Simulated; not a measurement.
A 97-atom cell of Co interstitial in monoclinic HfO2, charge +2, off equilibrium (a step of a relaxation). Method: PBE, PAW (plane waves to 420 eV). 2×2×2 shifted k-points, spin-polarised from a moment of 3 μB. The relaxation began from the geometry relaxed at the charge before, with small random moves. Other starts of this defect can end lower.

```
97
Lattice="10.323 0.000 0.003 0.000 10.424 0.000 -1.800 0.000 10.552" Properties=species:S:1:pos:R:3 pbc="T T T"
Hf     1.292     0.285     1.077
Hf     0.810     2.385     3.772
Hf     3.478     2.766     1.517
Hf     3.030     4.997     4.182
O     -0.428     0.892     4.497
O     -0.073     1.634     1.857
O      1.437     3.878     5.153
O      1.811     3.992     2.505
O      2.341     1.274     2.773
O      2.980     1.258     0.011
O      4.194     3.489     3.437
O      4.661     4.322     0.796
Hf     0.346     0.218     6.371
Hf    -0.106     2.367     8.974
Hf     2.590     2.830     6.809
Hf     2.139     4.979     9.463
O     -1.264     0.829     9.658
O     -0.865     1.712     7.101
O      0.467     3.842    10.420
O      0.997     3.932     7.794
O      1.500     1.234     7.987
O      1.924     1.347     5.388
O      3.324     3.490     8.717
O      3.773     4.326     6.074
Hf     1.238     5.526     1.122
Hf     0.783     7.623     3.749
Hf     3.491     8.063     1.540
Hf     3.025    10.192     4.178
O     -0.410     6.103     4.474
O      0.043     7.001     1.845
O      1.443     9.089     5.156
O      1.911     9.180     2.511
O      2.369     6.497     2.770
O      2.839     6.577     0.118
O      4.251     8.718     3.440
O      4.708     9.504     0.782
Hf     0.345     5.435     6.378
Hf    -0.107     7.604     9.003
Hf     2.593     8.023     6.815
Hf     2.150    10.187     9.424
O     -1.305     6.084     9.774
O     -0.856     6.923     7.103
O      0.550     9.077    10.419
O      0.997     9.138     7.787
O      1.482     6.465     8.035
O      1.924     6.556     5.404
O      3.343     8.671     8.703
O      3.778     9.533     6.079
Hf     6.394     0.229     1.091
Hf     5.920     2.388     3.756
Hf     8.554     2.804     1.596
Hf     8.182     4.996     4.186
O      4.738     0.895     4.486
O      5.187     1.699     1.843
O      6.598     3.866     5.165
O      7.004     3.964     2.541
O      7.511     1.280     2.785
O      8.010     1.342     0.153
O      9.358     3.457     3.442
O      9.729     4.483     0.865
Hf     5.497     0.215     6.388
Hf     5.054     2.380     9.013
Hf     7.744     2.822     6.831
Hf     7.296     4.982     9.433
O      3.891     0.859     9.722
O      4.309     1.721     7.106
O      5.704     3.852    10.412
O      6.160     3.944     7.803
O      6.637     1.262     8.040
O      7.078     1.339     5.413
O      8.479     3.450     8.754
O      8.934     4.325     6.098
Hf     6.387     5.441     1.101
Hf     5.954     7.590     3.737
Hf     8.633     8.083     1.534
Hf     8.176    10.207     4.190
O      4.752     6.101     4.472
O      5.199     6.924     1.842
O      6.602     9.084     5.154
O      7.047     9.177     2.516
O      7.543     6.482     2.760
O      7.973     6.563     0.127
O      9.382     8.732     3.457
O      9.853     9.541     0.793
Hf     5.504     5.425     6.379
Hf     5.059     7.589     9.018
Hf     7.744     8.043     6.822
Hf     7.293    10.194     9.457
O      3.840     6.092     9.738
O      4.305     6.918     7.106
O      5.708     9.085    10.429
O      6.153     9.156     7.794
O      6.644     6.469     8.033
O      7.081     6.550     5.402
O      8.489     8.687     8.715
O      8.932     9.536     6.083
Co     0.799     2.964     0.912
```

**Question.** Which atoms (counted from 1) feel the largest forces, and how much energy is released by the end of this relaxation?

**Answer.** 
```json
[
 {"atom": "Hf1", "Fx": "0.24", "Fy": "-4.35", "Fz": "-0.69", "size (eV/Å)": "4.41"},
 {"atom": "Hf25", "Fx": "0.27", "Fy": "3.25", "Fz": "0.04", "size (eV/Å)": "3.26"},
 {"atom": "Hf51", "Fx": "-3.13", "Fy": "0.73", "Fz": "0.28", "size (eV/Å)": "3.23"},
 {"atom": "Hf14", "Fx": "1.06", "Fy": "-0.81", "Fz": "-2.67", "size (eV/Å)": "2.99"},
 {"atom": "Hf3", "Fx": "2.64", "Fy": "0.61", "Fz": "0.77", "size (eV/Å)": "2.81"},
 {"atom": "O10", "Fx": "-1.46", "Fy": "1.56", "Fz": "1.65", "size (eV/Å)": "2.70"}
]
```
Relaxation lowers the energy by 2.38 eV.
